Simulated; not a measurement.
Reference: ZnS (P6_3mc), PBEsol with spin-orbit coupling, rigid bands (plane waves, PAW); axes and stresses refer to this cell.

```
CELL_PARAMETERS angstrom
      3.78211     0.00000     0.00000
     -1.89106     3.27541     0.00000
      0.00000     0.00000     6.20778
ATOMIC_POSITIONS crystal
  Zn 0.33333 0.66667 0.00041
  Zn 0.66667 0.33333 0.50041
  S  0.33333 0.66667 0.37459
  S  0.66667 0.33333 0.87459
```

The hole mass along x comes out as 1.03 mₑ. The electron conductivity mass is 0.182 mₑ and the electron mass along x is 0.192 mₑ.

Change: hydrostatic pressure -2 GPa. What happens to hole mass along x, electron conductivity mass, electron mass along x?

hole mass along x goes up to 1.07 mₑ; electron conductivity mass moves little, to 0.177 mₑ; electron mass along x decreases to 0.185 mₑ.

Masses are for dilute carriers at 300 K, harmonic means over directions unless an axis is named. Stresses and pressures are the targets of the relaxation.  The structure type is held under load, also where the real crystal would transform.

ZnS (P6_3mc) is not the form stable at room temperature and pressure; it is a metastable, high-pressure, high- or low-temperature or hypothetical form.
